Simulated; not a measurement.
An input (r2SCAN/PAW, without spin-orbit coupling):

Input:
```yaml
crystal:
  lattice:
    - [3.2099150845, 0, 0]
    - [1.6049575423, 2.7798680072, 0]
    - [1.6049575423, -0.9266226691, 2.5540293316]
  atoms:
    - { symbol: C, position: [0, 0, 0] }
    - { symbol: Ta, position: [0, 0.5, 0.5] }
basis: { ecutwfc: 500, ecutrho_ratio: 4, xc_grid: 4, fft_grid_basis: typed }
kpoints: { mp_grid: { grid: [22, 22, 22] } }
hamiltonian:
  xc: r2scan
  dispersion: none
  pseudopotentials: { kind: paw }
scf: { occupations: { method: fermi_dirac, width: 0.1 } }
relax: { f_tol: 0.005, max_steps: 50, cell: { stress_tol: 0.01, fix: [a, b, gamma] } }
output: { forces: true, stress: true }
checkpoint: { write: state.ck, write_every: 1000 }
```

Task: Which set-up lines will the program print for symmetry, k-points, plane waves at Γ and bands?

Result: Space group R-3m (ITA 166) with 12 operations, k-points 1024 of 10648, 561 plane waves at Γ, 13 bands.

Task: And the final pressure?

Result: -7.15 GPa (compression positive).

Each relaxation kept the symmetry of its starting cell; stability was not tested.
